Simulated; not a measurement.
PtS2, response to strain

The reference is PtS2 in the CdI2 type structure (space group P-3m1, No. 164; a = 3.5595 Å, c = 4.3825 Å; layered; relaxed with 0.1 eV smearing). At this level the layers are pulled much closer together than in real PtS2, and the crystal comes out metallic, where the real one is a semiconductor. The strain energies belong to this collapsed structure.

Strains are applied to the cell and any free atomic positions relax.

Calculations: unnamed code, PBEsol-D3(BJ), PAW, cutoff 420 eV, no SOC.

Candidates:
(a) isotropic strain −2.00 %
(b) isotropic strain +1.50 %
(c) isotropic strain −3.00 %
(d) isotropic strain −0.50 %

Notes on the quantities. energy relative to the base: free energy F.

Q: Order them by energy relative to the base, highest first.

A: (c) isotropic strain −3.00 % (+48 meV/atom), (a) isotropic strain −2.00 % (+21 meV/atom), (b) isotropic strain +1.50 % (+10 meV/atom), (d) isotropic strain −0.50 % (+1.2 meV/atom)

Stability against distortions was not tested. The final runs are not spin-polarised.
